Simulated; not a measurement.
**Ga2O3 (model structure, started from the Bi2Te3 type, R-3m, No. 166, 5 atoms in the cell): smallest direct gap on the k points sampled by level of theory**

No measured value is used here.

| level (code) | value (eV) | cell (Å³/atom) |
|---|---|---|
| LDA | (withheld) | 10.45 |
| PBEsol+SOC | 2.31 | 11.01 |
| r²SCAN | 3.34 | 11.03 |
| r²SCAN+rVV10 | 3.14 | 10.57 |
| HSE06 | 4.01 | 11.01 |

**Question.** Some entries are withheld; supply them.

**Answer.** 
- LDA, value (eV): 2.64

Computed values are for a static lattice. Levels without +SOC have no spin–orbit coupling; where heavier elements are present it shifts gaps, mostly down, and can invert bands.  Values are at the level's own relaxed cell; PBEsol+SOC at the PBE-D3(BJ) cell; HSE06 at the PBE-D3(BJ) cell. Cutoffs and k meshes differ between the levels. The program's density-functional and Hartree–Fock values are scalar-relativistic unless marked +SOC, with PAW data made under PBE.

A model structure was made by putting elements into a prototype or built by hand; it is no filed structure, need not be a known phase, and can be a saddle point held by its symmetry.
